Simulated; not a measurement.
A calculation on InAs (Fm-3m, No. 225, 2 atoms in the cell; start mp-21391; the rocksalt structure, known as a high-pressure phase, here relaxed at zero pressure; at ambient pressure InAs is zincblende) returned lattice constant a 5.653 Å, cohesive energy 3.13 eV/atom.

### Question
Which level of theory produced these numbers?
A) PBEsol
B) PBE
C) r²SCAN
D) LDA

### Answer
A, PBEsol

The others give: LDA 5.601 Å, 3.61 eV/atom; PBE 5.751 Å, 2.68 eV/atom; r²SCAN 5.685 Å, 2.78 eV/atom.

Unless a cell is named, each level is at its own relaxed cell (LDA 21.97, PBE 23.78, PBEsol 22.59, r²SCAN 22.96 Å³/atom).

Caveats: the relaxation could not lower the start's symmetry, so the cell can be a saddle point above a distorted one (LDA, PBE, r²SCAN, PBEsol). The program's density-functional and Hartree–Fock values are scalar-relativistic unless marked +SOC, with PAW data made under PBE.

A start named mp-… is a Materials Project structure, which need not be a measured phase.
